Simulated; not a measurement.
Start from LiH in the rock salt structure (space group Fm-3m, No. 225).

```
CELL_PARAMETERS angstrom
      0.00000     1.99009     1.99009
      1.99009     0.00000     1.99009
      1.99009     1.99009     0.00000
ATOMIC_POSITIONS crystal
  Li 0.00000 0.00000 0.00000
  H  0.50000 0.50000 0.50000
```

Method: PBEsol (PAW; 420 eV plane waves; spin-orbit coupling left out), earlier PAW set.

One change was made to it. Results:

The band gap goes from 2.73 eV to zero; the density goes up by 12.66 g/cm³ (0.84 g/cm³ → 13.50 g/cm³).

Q: What was done to the base?
A. Li → Na
B. H → Re
C. Li → B

A: B, H → Re. For comparison, the density in the other runs: Li → B gives 2.00 g/cm³; Li → Na gives 1.45 g/cm³.

Stability against distortions was not tested. As relaxed here, LiRe and BH are hypothetical phases, not in the database extracts checked. All final runs are without spin polarisation.
